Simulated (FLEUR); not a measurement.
## A short convergence ladder for GaSb (R3m, 2 atoms in the cell)

```xyz
2
Lattice="0.0000 3.0652 3.0652 3.0652 0.0000 3.0652 3.0652 3.0652 0.0000" Properties=species:S:1:pos:R:3 pbc="T T T"
Ga     0.0289     0.0289     0.0289
Sb     1.5326     1.5326     1.5326
```

Base method: PBEsol, all-electron FLAPW (FLEUR), scalar-relativistic valence.

Base settings: Kmax = 4.5 1/bohr; GmaxXC = 18 1/bohr; xcFunctional = PBEs; jspins = 1; l_soc = F; mode = hist; fermiSmearingEnergy = 0.00073499 Htr; mesh (inpgen div1-3) = 3 3 3; inpgen gamma flag = false; Gmax = 18 1/bohr.

Core times come from one kind of shared machine, to one figure; runs under 30 s give none.

**The k-point mesh**

Moved along: kpt_gamma.

Only quantities that move along the ladder and can be compared are tabulated.

```tsv
kpt_div	free energy less the last step's (meV/atom)	largest difference of a force vector from the last step's (eV/Å)	core time / last (rough)
2 2 2	1189.56	0.361	0.2
3 3 3	300.52	0.092	0.2
4 4 4	96.05	0.034	0.3
6 6 6	12.61	0.007	0.3
8 8 8	0.00	0.000	1
```

Coarsest kpt_div that holds the free energy within 5 meV/atom: not settled: the last two steps still differ by 13 meV/atom, over half the tolerance, so the ladder does not show it.

Coarsest kpt_div that holds the forces within 0.02 eV/Å of the last step, with all finer ones: 6 6 6, at about 0.3 of the last step's time; the step before is off by 0.034 eV/Å.

On the base run: the starting cell has typed, rounded lattice constants, without a prior relaxation at this level. Its lattice was rescaled by up to half a per cent. One atom was moved a little off its site on purpose. Values depend on the basis (sphere radii, cutoffs, local orbitals), which need not be converged. No gap is read from this output.
